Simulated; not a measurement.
**Worked example: self-consistent single point of SrSi₃Ni (I4mm, 5 atoms in the cell) in the unnamed code**

Method: LDA (PW92), PAW files made with PBE (plane waves; the unnamed code).

Input as run:

Unnamed-code input:
```yaml
crystal:
  lattice:
    - [-2.04924500, 2.04924500, 4.80422800]
    - [2.04924500, -2.04924500, 4.80422800]
    - [2.04924500, 2.04924500, -4.80422800]
  atoms:
    - { symbol: Sr, position: [0.59890000, 0.59890000, 0.00000000] }
    - { symbol: Si, position: [0.00209000, 0.00209000, 0.00000000] }
    - { symbol: Si, position: [0.34996000, 0.84996000, 0.50000000] }
    - { symbol: Si, position: [0.84996000, 0.34996000, 0.50000000] }
    - { symbol: Ni, position: [0.24478000, 0.24478000, 0.00000000] }
kpoints:
  mp_grid: { grid: [10, 10, 10] }
hamiltonian:
  xc: lda
  pseudopotentials: { paw: { folder: ./paw }, kind: paw }
scf:
  occupations: { method: gaussian, width: 0.0037 Ry }
output:
  forces: true
  eigenvalues: true
  stress: true
```

Output (repeated stretches shortened):

```
WARN basis.ecutwfc = 420 eV, the default
WARN dft: RAYON_NUM_THREADS=1 ignored (pool sized by the plan → 1); use --threads N
Pseudopotentials: kind: paw
Pseudopotential: Sr, paw, valence charge 10
Pseudopotential: Si, paw, valence charge 4
Pseudopotential: Ni, paw, valence charge 18
Crystal: 5 atoms, lattice volume = 80.700 Å³
Basis set: ecut = 420 eV, 1605 PW (Γ)
Bands: 25, of which v1, the nominal top of the filled ones, is band 20 counted from 1 (19 counted from 0)
Symmetry: 8 space group operations
Space group: I4mm (ITA 107), of the structure as read, at distance tolerance 4.3e-5 Å
k-points: 102 of 1000 (time reversal used)
PAW frozen core: Sr, regenerated for the run's functional, and the local potential with it
PAW frozen core: Si, regenerated for the run's functional, and the local potential with it
PAW frozen core: Ni, regenerated for the run's functional, and the local potential with it
Initial density: superposition of atomic densities (chi_scale 0.1, normalization cell, long waves kept (reshape's long-wave potential 0.00 eV rms))
Initial wavefunctions: pseudopotential atomic-orbital guess
Eigensolver: davidson
Functional: x = slater, c = lda
SCF iter   1: F=—  HF=-11047.354340 eV  |F-HF|=—  |Δ(HF+E_count)|=         —  Δρ=8.24e-2  dr2=3.98e0  ethr=3.10e-3  ⟨swp⟩=8.1  Hψ=15050  notcnv=0
all-band conjugate gradients solve this SCF's bands
preconditioner: auto → Kerker (q_TF=auto, 2.427 Å⁻¹)
SCF iter   2: F=—  HF=-11046.727107 eV  |F-HF|=—  |Δ(HF+E_count)|=   6.27e-1  Δρ=2.23e-2  dr2=6.40e-1  ethr=3.10e-3  ⟨swp⟩=2.8  Hψ=4676  notcnv=0  defer=79
SCF iter   3: F=—  HF=-11046.541648 eV  |F-HF|=—  |Δ(HF+E_count)|=   1.85e-1  Δρ=8.80e-3  dr2=1.15e-1  ethr=1.60e-3  ⟨swp⟩=3.7  Hψ=4532  notcnv=0  defer=79
SCF iter   4: F=—  HF=-11046.506666 eV  |F-HF|=—  |Δ(HF+E_count)|=   3.50e-2  Δρ=4.96e-3  dr2=1.63e-2  ethr=2.87e-4  ⟨swp⟩=3.1  Hψ=4665  notcnv=0  defer=79
SCF iter   5: F=—  HF=-11046.504897 eV  |F-HF|=—  |Δ(HF+E_count)|=   1.77e-3  Δρ=7.86e-4  dr2=4.55e-4  ethr=4.07e-5  ⟨swp⟩=2.1  Hψ=3153  notcnv=0  defer=79
SCF iter   6: F=—  HF=-11046.504884 eV  |F-HF|=—  |Δ(HF+E_count)|=   1.31e-5  Δρ=2.45e-4  dr2=4.85e-5  ethr=1.14e-6  ⟨swp⟩=2.4  Hψ=4304  notcnv=0  defer=78
SCF iter   7: F=—  HF=-11046.504869 eV  |F-HF|=—  |Δ(HF+E_count)|=   1.48e-5  Δρ=3.33e-5  dr2=1.29e-6  ethr=1.21e-7  ⟨swp⟩=2.4  Hψ=3772  notcnv=0  defer=77
SCF iter   8: F=-11046.504869 eV  HF=-11046.504869 eV  |F-HF|=1.45e-8  |Δ(HF+E_count)|=   3.89e-7  Δρ=6.98e-6  dr2=3.70e-8  ethr=2.50e-10  ⟨swp⟩=10.1  Hψ=15379  notcnv=0
SCF 1 converged in 8 iterations: F = -11046.504869 eV  dr2 = 3.70e-8
SCF converged after 8 iterations
Free energy (F): -11046.504869 eV
Harris-Foulkes:  -11046.504869 eV  (|F-HF|=1.45e-8)
Internal energy: -11046.503508 eV  (E = F + TS)
E sigma→0 (E₀):  -11046.504189 eV
Entropy (-TS):   -0.001360 eV (-0.272 meV/atom)
Fermi energy:    11.372411 eV
--- Per-component energies (eV) ---
  E_band       = -399.722283
  E_kinetic    = 708.444395
  E_local      = -5156.519295  (includes V_loc(G=0)·N_el)
  E_nonlocal   = 192.431727
  E_hartree    = 2478.577450
  E_xc         = -460.764722
  E_vxc        = -454.322103  (∫ρ·V_xc dr)
  E_paw        = -5635.726049  (= ΣΔE_a)
  E_vpaw       = -646.920035  (= ΣTr[D̂ρ^β])
  E_aug_tail   = 0.000879  (compensation charges beyond the density's cutoff)
  E_ewald      = -3173.929141
  E_core_change = 0.981249  (= ΣΔE_core)
  E_smearing   = -0.001360  (= −TS)
  E_closure    = 0.000000  (closes the sum)
  Σ components = -11046.504869   (vs F -11046.504869, Δ=0.00e0)
--- Forces (eV/Å), atoms counted from 1 ---
  atom   1  Sr    -0.00000000     0.00000000    -0.03517326
  atom   2  Si    -0.00000000     0.00000000     0.35677600
  atom   3  Si     0.00000000     0.00000000    -0.09389979
  atom   4  Si    -0.00000000    -0.00000000    -0.09389979
  atom   5  Ni     0.00000000     0.00000000    -0.13381599
  max |Σ_I F_I| component: 1.28e-5 eV/Å
--- Stress (GPa, compression-positive) ---
        1.087875       0.000000      -0.000000
        0.000000       1.087875       0.000000
       -0.000000       0.000000       0.203437
  P = ⅓ Tr σ = 0.7931 GPa (7.931 kbar)
  The stress holds the Pulay correction. Without it, at fixed plane waves, as pw.x and ABINIT print it: P = 0.7723 GPa
--- Band table (eV; the first three rows and the last of 102) ---
  k-point 0: bands = ["-91.4625", "-52.3097", "-52.3097", "-52.2555", "-23.0014", "-5.3678", "-5.1288", "-5.1288", "-0.7563", "5.2158", "6.1259", "6.8076", "6.8076", "7.3071", "8.8672", "8.8684", "9.0298", "9.6376", "9.6376", "11.8730", "11.8730", [...]
  k-point 1: bands = ["-91.4625", "-52.3097", "-52.3097", "-52.2555", "-22.9990", "-5.3609", "-5.1684", "-5.1510", "-0.5589", "5.1531", "5.3300", "6.5507", "7.3310", "7.6608", "8.7844", "8.9589", "9.0827", "9.7702", "9.9093", "10.9182", "11.1722", [...]
  k-point 2: bands = ["-91.4625", "-52.3098", "-52.3098", "-52.2555", "-22.9929", "-5.3448", "-5.2534", "-5.2087", "-0.0090", "4.3740", "4.8699", "6.4875", "7.7023", "7.9045", "8.5285", "8.8841", "9.2197", "9.5249", "9.9874", "9.9987", "11.7510", [...]
  k-point 101: bands = ["-91.4625", "-52.3097", "-52.3097", "-52.2555", "-23.0002", "-5.5312", "-5.1368", "-5.1368", "0.1170", "3.2661", "5.7699", "7.1401", "7.1401", "7.8828", "8.8991", "9.1435", "9.1435", "9.5354", "10.8641", "12.6241", "12.8016", [...]
```

The run converged in 8 iterations.

The starting cell comes from a database of computed structures (which also holds hypothetical and non-ambient phases and stackings), without a prior relaxation at this level. Its lattice was rescaled by a random factor within 2.5 % of one. Spin polarisation is off. The unnamed code's pressure includes its estimate of the finite-basis (Pulay) stress.
